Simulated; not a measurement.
For NbO (Pm-3m), PBEsol, DFPT electron-phonon coupling, linearised Boltzmann equation gives a transport coupling λ_tr = 0.478 and a Drude plasma energy ħω_p = 5.59 eV.

Estimate the resistivity at 300 K from the high-temperature formula ρ = 2π λ_tr k_B T / (ħ ε₀ ω_p²), and say how the full Boltzmann solution compares.

The scattering rate is 1/τ = 2π λ_tr k_B T/ħ = 1.18e14 s⁻¹ and ω_p = 8.49e15 s⁻¹, so ρ ≈ 18.5 μΩ·cm. The Boltzmann solution gives 14.6 μΩ·cm, 0.79 times the estimate; it lies lower because k_BT is not large against the phonon energies and the solution lets the distribution adjust.

A metal at this level (no band gap). Only scattering by harmonic phonons is included (no impurities, grain boundaries, electron-electron scattering or thermal expansion). Spin-orbit coupling is left out. Halving the electron mesh (20x20x20) moves the resistivity by up to 6 % at 300 K, the coupling by up to 2 %. Smearing 0.20 eV; phonons on a 3x3x3 q mesh, which this run doesn't test.

Formula and space group known from diffraction (Crystallography Open Database), not checked to be the room-temperature form: NbO (Pm-3m).
